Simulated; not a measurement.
Starting geometry of a relaxation of a model of amorphous Ge$_{14}$Sb$_{14}$S$_{32}$, as a machine-learned potential (CHGNet) left it. It is a model cell: composition and starting density were chosen by hand, and all elements were melted together.

```
CELL_PARAMETERS angstrom
     11.91576     0.00000     0.00000
      0.00000    11.91576     0.00000
      0.00000     0.00000    11.91576
ATOMIC_POSITIONS crystal
  Ge 0.72153 0.48352 0.16776
  Ge 0.66442 0.13266 0.71547
  Ge 0.71926 0.15478 0.24305
  Ge 0.03295 0.05123 0.80113
  Ge 0.22208 0.33483 0.36191
  Ge 0.04033 0.95987 0.49107
  Ge 0.32756 0.23169 0.84413
  Ge 0.92861 0.35175 0.70271
  Ge 0.05704 0.04067 0.12194
  Ge 0.68019 0.88782 0.28496
  Ge 0.34928 0.05644 0.29925
  Ge 0.85072 0.16488 0.97054
  Ge 0.87158 0.56359 0.93196
  Ge 0.67088 0.72763 0.06205
  Sb 0.53434 0.29067 0.53063
  Sb 0.25858 0.87631 0.03777
  Sb 0.89371 0.37895 0.45435
  Sb 0.17854 0.78040 0.25012
  Sb 0.48527 0.49962 0.90496
  Sb 0.85253 0.69031 0.48528
  Sb 0.11176 0.76592 0.75953
  Sb 0.37731 0.75144 0.52629
  Sb 0.52861 0.23001 0.09732
  Sb 0.97102 0.47562 0.23629
  Sb 0.42119 0.69092 0.28114
  Sb 0.23871 0.62609 0.05380
  Sb 0.13887 0.22588 0.53301
  Sb 0.19499 0.47846 0.64403
  S  0.76500 0.71095 0.89273
  S  0.33177 0.30132 0.65222
  S  0.70801 0.60931 0.61545
  S  0.71621 0.34491 0.35668
  S  0.42054 0.69146 0.96887
  S  0.68357 0.32451 0.67613
  S  0.73679 0.70532 0.29594
  S  0.98874 0.52898 0.78427
  S  0.14033 0.36543 0.19323
  S  0.93218 0.03704 0.64709
  S  0.37629 0.03474 0.10011
  S  0.98996 0.61514 0.07064
  S  0.52739 0.44348 0.11778
  S  0.30584 0.66238 0.70589
  S  0.78351 0.40866 0.99040
  S  0.07674 0.77185 0.55610
  S  0.20428 0.51222 0.43935
  S  0.91733 0.18688 0.15716
  S  0.00940 0.90113 0.25425
  S  0.69565 0.78160 0.59282
  S  0.66974 0.91879 0.09900
  S  0.76282 0.02363 0.38060
  S  0.52870 0.09191 0.58445
  S  0.52732 0.21513 0.89031
  S  0.50163 0.88494 0.35561
  S  0.29698 0.41611 0.92276
  S  0.02518 0.23340 0.86048
  S  0.19672 0.95870 0.78242
  S  0.47250 0.58420 0.45065
  S  0.22306 0.04038 0.50425
  S  0.39297 0.25796 0.31248
  S  0.93996 0.97606 0.94947
```

The numbers are results of PBE-D3(BJ), scalar-relativistic without spin-orbit coupling (plane waves to 420 eV, PAW), not measurements. Sampling: one k-point at (1/4, 1/4, 1/4); Fermi-Dirac width 0.05 eV; no spin polarisation. The cell may change its volume and shape.

Cut-offs for bonds: Ge-Ge 2.85 Å, Ge-Sb 3.11 Å, Ge-S 2.78 Å, Sb-Sb 3.22 Å, Sb-S 2.88 Å, S-S 2.39 Å.

### Question
What does the relaxation do?

### Answer
The energy falls by 139 meV/atom in 23 steps, and the largest force component goes from 1.03 to 0.027 eV/Å. The run converged. The volume changes by -11.5 %, to 1496.6 Å³ (the energy change holds a step of up to some meV/atom where a fresh plane-wave basis is taken at the new cell). Stress components of up to 0.0 GPa stay. Mean coordination at one set of cut-offs (metal atoms count anions alone where O, N, F or Cl are present): Ge 3.14 to 3.71, Sb 3.21 to 3.43, S 2.22 to 2.38.

### Question
How do the atoms move (Å, apart from the cell's own change and a common shift)?

### Answer

| atom | dx | dy | dz |
|---|---|---|---|
| S48 | -1.31 | -0.15 | 0.59 |
| Sb24 | 0.70 | 0.91 | 0.22 |
| Sb20 | -0.50 | -0.29 | 0.99 |
| Sb25 | 0.73 | -0.06 | -0.79 |
| S31 | -0.78 | -0.32 | 0.38 |
| Sb27 | -0.47 | -0.28 | -0.69 |
| S33 | 0.72 | 0.44 | -0.24 |
| Sb28 | -0.07 | -0.78 | -0.20 |
| S38 | -0.57 | -0.39 | 0.41 |
| Ge2 | 0.38 | -0.56 | 0.34 |
| Ge1 | 0.37 | 0.50 | -0.39 |
| Sb21 | 0.43 | -0.48 | -0.25 |
| S43 | -0.29 | 0.35 | -0.48 |
| Sb17 | 0.12 | 0.64 | -0.14 |
| S36 | -0.48 | -0.05 | -0.45 |
| S29 | -0.05 | 0.57 | -0.31 |
| Ge4 | -0.38 | -0.29 | 0.43 |
| Ge8 | -0.16 | -0.57 | -0.22 |
| Ge3 | 0.19 | 0.60 | -0.01 |
| S51 | 0.56 | -0.24 | -0.14 |
| S35 | 0.15 | 0.10 | 0.60 |
| S34 | 0.45 | -0.21 | 0.36 |
| S46 | -0.20 | 0.53 | 0.19 |
| Sb26 | 0.16 | -0.08 | 0.55 |
| S57 | -0.01 | -0.07 | -0.56 |
| S60 | -0.09 | -0.20 | 0.51 |
| S30 | 0.53 | -0.13 | 0.09 |
| S44 | -0.20 | -0.48 | -0.15 |
| Ge11 | -0.35 | -0.20 | -0.36 |
| Sb18 | 0.30 | 0.13 | 0.37 |
| S42 | 0.40 | -0.20 | -0.21 |
| Sb16 | -0.48 | 0.03 | 0.02 |
| Ge14 | -0.02 | 0.08 | -0.44 |
| Ge13 | -0.03 | 0.25 | -0.37 |
| S55 | -0.20 | -0.04 | 0.40 |
| S58 | -0.14 | -0.41 | 0.04 |
| S59 | 0.21 | -0.16 | 0.33 |
| S41 | 0.28 | 0.23 | -0.17 |
| Ge12 | -0.22 | 0.33 | 0.06 |
| S32 | -0.07 | 0.36 | 0.13 |
| S50 | 0.02 | 0.38 | -0.06 |
| Sb22 | 0.33 | 0.10 | -0.15 |
| S40 | 0.05 | 0.19 | -0.28 |
| Sb19 | 0.07 | 0.07 | -0.32 |
| Ge6 | -0.26 | -0.17 | -0.11 |
| S52 | 0.18 | -0.04 | 0.23 |
| Ge9 | -0.01 | 0.06 | 0.29 |
| S53 | -0.15 | 0.21 | -0.16 |
| Ge5 | 0.09 | -0.21 | -0.19 |
| S39 | -0.05 | -0.13 | -0.24 |
| S56 | -0.25 | -0.05 | 0.06 |
| Ge7 | 0.15 | -0.14 | 0.16 |
| S37 | 0.03 | 0.15 | -0.21 |
| S47 | -0.07 | -0.17 | 0.16 |
| Sb23 | -0.11 | -0.02 | 0.20 |
| S54 | 0.07 | 0.19 | -0.08 |
| Sb15 | 0.18 | 0.02 | 0.08 |
| S49 | 0.08 | 0.15 | 0.08 |
| Ge10 | -0.07 | 0.13 | 0.08 |
| S45 | 0.06 | -0.10 | 0.01 |
